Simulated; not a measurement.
# SnS (Fm-3m, No. 225, 2 atoms in the cell; start mp-1876; a measured phase of this formula has another space group): equilibrium lattice constant a by level of theory

No measured value is used here.

| level (code) | value (Å) |
|---|---|
| LDA | 5.694 |
| PBE | 5.851 |
| PBEsol | … |
| PBE-D3(BJ) | 5.774 |
| PBE-D4 | 5.774 |

What belongs in the gaps?


- PBEsol, value (Å): 5.745

LDA, PBE, PBEsol, PBE-D3(BJ), PBE-D4: the relaxation could not lower the start's symmetry, so the cell can be a saddle point above a distorted one. PBE-D3(BJ), PBE-D4: a distance lies near a switch of the dispersion term, which can move the cell. The program's density-functional and Hartree–Fock values are scalar-relativistic unless marked +SOC, with PAW data made under PBE.

A start named mp-… is a Materials Project structure, which need not be a measured phase.
